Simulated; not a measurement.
## Worked example: self-consistent single point of ZrO2 (Pca2_1, 12 atoms in the cell) in the unnamed code

Method of the run: PBE, PAW files (plane waves; the unnamed code).

Input:

Unnamed-code input:
```yaml
# ZrO2
crystal:
  lattice:
    - [5.377445, 0.000000, 0.000000]
    - [0.000000, 5.164999, 0.000000]
    - [0.000000, 0.000000, 5.191910]
  atoms:
    - { symbol: Zr, position: [0.030270, 0.733540, 0.749060] }
    - { symbol: Zr, position: [0.969730, 0.266460, 0.249060] }
    - { symbol: Zr, position: [0.469730, 0.733540, 0.249060] }
    - { symbol: Zr, position: [0.530270, 0.266460, 0.749060] }
    - { symbol: O, position: [0.229880, 0.463300, 0.500840] }
    - { symbol: O, position: [0.770120, 0.536700, 0.000840] }
    - { symbol: O, position: [0.270120, 0.463300, 0.000840] }
    - { symbol: O, position: [0.729880, 0.536700, 0.500840] }
    - { symbol: O, position: [0.365030, 0.932640, 0.606110] }
    - { symbol: O, position: [0.634970, 0.067360, 0.106110] }
    - { symbol: O, position: [0.134970, 0.932640, 0.106110] }
    - { symbol: O, position: [0.865030, 0.067360, 0.606110] }
kpoints:
  mp_grid:
    grid: [3, 3, 3]
hamiltonian:
  xc: pbe
  pseudopotentials:
    paw: { folder: ./paw }
    kind: paw
scf:
  occupations:
    method: gaussian
    width: 0.02
output:
  forces: true
  eigenvalues: true
  stress: true
```

Log, with long lists cut:

```
WARN basis.ecutwfc = 420 eV, the default
WARN dft: RAYON_NUM_THREADS=1 ignored (pool sized by the plan → 1); use --threads N
Pseudopotentials: kind: paw
Pseudopotential: Zr, paw, valence charge 12
Pseudopotential: O, paw, valence charge 6
Crystal: 12 atoms, lattice volume = 144.203 Å³
Basis set: ecut = 420 eV, 2833 PW (Γ), exchange–correlation on 72×72×72 points (8 copies of the dense FFT grid, shifted against one another)
Bands: 60, of which v1, the nominal top of the filled ones, is band 48 counted from 1 (47 counted from 0)
Symmetry: 4 space group operations
Space group: Pca21 (ITA 29), of the structure as read, at distance tolerance 5.2e-5 Å
k-points: 8 of 27 (time reversal used)
Initial density: superposition of atomic densities (chi_scale 0.1, normalization cell, long waves kept (reshape's long-wave potential 0.01 eV rms))
Initial wavefunctions: pseudopotential atomic-orbital guess
Eigensolver: davidson
Functional: x = pbe(κ = 0.804, μ = 0.2195149727645171), c = pbe(β = 0.06672455060314922)
SCF iter   1: F=—  HF=-21295.927715 eV  |F-HF|=—  |Δ(HF+E_count)|=         —  Δρ=5.22e-2  dr2=3.56e0  ethr=3.10e-3  ⟨swp⟩=5.0  Hψ=1763  notcnv=0
all-band conjugate gradients solve this SCF's bands
preconditioner: auto → Resta (q_TF=auto, 2.549 Å⁻¹)
SCF iter   2: F=—  HF=-21295.774914 eV  |F-HF|=—  |Δ(HF+E_count)|=   1.53e-1  Δρ=3.17e-2  dr2=9.97e-1  ethr=3.10e-3  ⟨swp⟩=3.0  Hψ=858  notcnv=0  defer=37
SCF iter   3: F=—  HF=-21295.869976 eV  |F-HF|=—  |Δ(HF+E_count)|=   9.51e-2  Δρ=1.53e-2  dr2=3.91e-1  ethr=1.04e-3  ⟨swp⟩=2.0  Hψ=692  notcnv=0  defer=37
SCF iter   4: F=—  HF=-21295.831343 eV  |F-HF|=—  |Δ(HF+E_count)|=   3.86e-2  Δρ=3.01e-3  dr2=9.82e-3  ethr=4.07e-4  ⟨swp⟩=2.0  Hψ=795  notcnv=0  defer=37
SCF iter   5: F=—  HF=-21295.842373 eV  |F-HF|=—  |Δ(HF+E_count)|=   1.10e-2  Δρ=1.31e-3  dr2=2.16e-3  ethr=1.02e-5  ⟨swp⟩=2.1  Hψ=742  notcnv=0  defer=37
SCF iter   6: F=—  HF=-21295.842359 eV  |F-HF|=—  |Δ(HF+E_count)|=   1.42e-5  Δρ=4.85e-4  dr2=3.02e-4  ethr=2.24e-6  ⟨swp⟩=2.0  Hψ=699  notcnv=0  defer=37
SCF iter   7: F=—  HF=-21295.842533 eV  |F-HF|=—  |Δ(HF+E_count)|=   1.75e-4  Δρ=1.04e-4  dr2=1.36e-5  ethr=3.15e-7  ⟨swp⟩=2.0  Hψ=635  notcnv=0  defer=37
SCF iter   8: F=—  HF=-21295.842541 eV  |F-HF|=—  |Δ(HF+E_count)|=   7.27e-6  Δρ=1.99e-5  dr2=5.25e-7  ethr=1.42e-8  ⟨swp⟩=2.0  Hψ=715  notcnv=0  defer=37
SCF iter   9: F=-21295.842541 eV  HF=-21295.842541 eV  |F-HF|=1.20e-8  |Δ(HF+E_count)|=   9.03e-7  Δρ=3.11e-6  dr2=1.31e-8  ethr=1.04e-10  ⟨swp⟩=12.6  Hψ=2276  notcnv=0
SCF 1 converged in 9 iterations: F = -21295.842541 eV  dr2 = 1.31e-8
SCF converged after 9 iterations
Free energy (F): -21295.842541 eV
Harris-Foulkes:  -21295.842541 eV  (|F-HF|=1.20e-8)
Internal energy: -21295.842541 eV  (E = F + TS)
E sigma→0 (E₀):  -21295.842541 eV
Fermi energy:    12.130721 eV
--- Per-component energies (eV) ---
  E_band       = -393.064512
  E_kinetic    = 2605.257322
  E_local      = -4809.350773  (includes V_loc(G=0)·N_el)
  E_nonlocal   = 703.454087
  E_hartree    = 1646.158017
  E_xc         = -1195.649611
  E_vxc        = -1467.130212  (∫ρ·V_xc dr)
  E_paw        = -13152.143166  (= ΣΔE_a)
  E_vpaw       = -717.618788  (= ΣTr[D̂ρ^β])
  E_aug_tail   = 0.006073  (compensation charges beyond the density's cutoff)
  E_ewald      = -7093.574491
  E_smearing   = -0.000000  (= −TS)
  E_closure    = 0.000000  (closes the sum)
  Σ components = -21295.842541   (vs F -21295.842541, Δ=0.00e0)
--- Forces (eV/Å), atoms counted from 1 ---
  atom   1  Zr     0.09465240     0.14853840     0.01068114
  atom   2  Zr    -0.09465240    -0.14853840     0.01068114
  atom   3  Zr    -0.09465240     0.14853840     0.01068114
  atom   4  Zr     0.09465240    -0.14853840     0.01068114
  atom   5  O     -0.13343857     0.11790909    -0.01321777
  atom   6  O      0.13343857    -0.11790909    -0.01321777
  atom   7  O      0.13343857     0.11790909    -0.01321777
  atom   8  O     -0.13343857    -0.11790909    -0.01321777
  atom   9  O      0.03391524     0.10472243     0.00253573
  atom  10  O     -0.03391524    -0.10472243     0.00253573
  atom  11  O     -0.03391524     0.10472243     0.00253573
  atom  12  O      0.03391524    -0.10472243     0.00253573
  max |Σ_I F_I| component: 3.57e-6 eV/Å
--- Stress (GPa, compression-positive) ---
       -7.671549       0.000000      -0.000000
        0.000000      -8.711881      -0.000000
       -0.000000      -0.000000      -7.769075
  P = ⅓ Tr σ = -8.0508 GPa (-80.508 kbar)
  The stress holds the Pulay correction. Without it, at fixed plane waves, as pw.x and ABINIT print it: P = -8.4311 GPa
--- Band table (eV; the first three rows and the last of 8) ---
  k-point 0: bands = ["-37.6474", "-37.6035", "-37.6023", "-37.5997", "-16.0624", "-16.0547", "-16.0391", "-15.7361", "-15.6786", "-15.6520", "-15.6471", "-15.6277", "-15.6139", "-15.5125", "-15.5012", "-15.4957", "-7.2348", "-6.2173", "-6.0668", [...]
  k-point 1: bands = ["-37.6355", "-37.6116", "-37.6031", "-37.6026", "-15.9761", "-15.9649", "-15.9516", "-15.8282", "-15.7376", "-15.6681", "-15.6574", "-15.6518", "-15.5842", "-15.5715", "-15.5447", "-15.5306", "-6.8563", "-6.1700", "-6.1653", [...]
  k-point 2: bands = ["-37.6382", "-37.6115", "-37.6027", "-37.6003", "-15.9872", "-15.9617", "-15.9363", "-15.7697", "-15.7301", "-15.6974", "-15.6614", "-15.6400", "-15.6207", "-15.6037", "-15.5351", "-15.5302", "-6.8801", "-6.1159", "-6.0156", [...]
  k-point 7: bands = ["-37.6235", "-37.6135", "-37.6088", "-37.6067", "-16.0201", "-15.9944", "-15.9709", "-15.9075", "-15.6969", "-15.6648", "-15.6216", "-15.5917", "-15.5779", "-15.5601", "-15.5382", "-15.5298", "-6.5667", "-6.3172", "-6.2194", [...]
```

The run converged in 9 iterations.

The starting cell comes from a database of computed structures (which also holds hypothetical and non-ambient phases and stackings), without a prior relaxation at this level. Its lattice was rescaled by a random factor within 2.5 % of one. With a pressure of about -8 GPa the cell is away from its equilibrium volume at this level. The unnamed code's pressure includes its estimate of the finite-basis (Pulay) stress.
